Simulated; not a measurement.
Band offsets of InP less AlAs at a (001) junction, both in the zinc blende type on the lattice of InP, left-cation interfaces, from a 6/6 superlattice relaxed at PBE. Every level ran on that geometry; hybrids on coarser meshes.

Levels used, each named beside its values: PBE (plane waves to 420 eV, PAW); HSE06 (plane waves to 420 eV, PAW); HSE06 with spin-orbit coupling (plane waves to 420 eV, PAW). Geometries and values that name no level are of the first. Values not marked SOC have no spin–orbit coupling; PBE gaps are too small against experiment. Its k-point mesh 6×6×1, Fermi–Dirac width 0.01 eV. HSE06 ran on meshes of its own (5×5×4, 4×4×3, 4×4×1); its edges and gaps are taken over the mesh and over extra points off it, mostly where PBE has its edges.

| level | valence offset (eV) | conduction offset (eV) | alignment |
|---|---|---|---|
| PBE | -0.08 | -0.76 | – |
| HSE06 edges, PBE line-up | (withheld) | (withheld) | – |
| HSE06+SOC | (withheld) | (withheld) | – |

Complete the blanks.


- HSE06 edges, PBE line-up, valence offset (eV): -0.06
- HSE06 edges, PBE line-up, conduction offset (eV): -0.61
- HSE06+SOC, valence offset (eV): -0.10
- HSE06+SOC, conduction offset (eV): -0.62

Against the last row, PBE's valence offset differs by +0.02 eV and its conduction offset by -0.14 eV (PBE less that row).
